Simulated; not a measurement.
# MoS2 (P6₃/mmc, No. 194, 6 atoms in the cell; start mp-1018809)

These are PBE0-D3(BJ) (plane waves, PAW) values and carry that method's errors.

Cell: relaxed with PBE-D3(BJ): a = b = 3.156 Å, c = 12.119 Å, α = β = 90.00°, γ = 120.00°. The layers are trigonal prismatic and stacked with Mo directly above Mo (2Ha). Natural 2H-MoS2 (2Hc) has the same space group but Mo above S.

For MoS2 (P6₃/mmc, No. 194, 6 atoms in the cell; start mp-1018809), the interlayer binding energy is 35.8 meV/Å².

Computed values are for the static lattice.

Computing time: roughly 7 core-minutes.

A start named mp-… is a Materials Project structure, which need not be a measured phase.
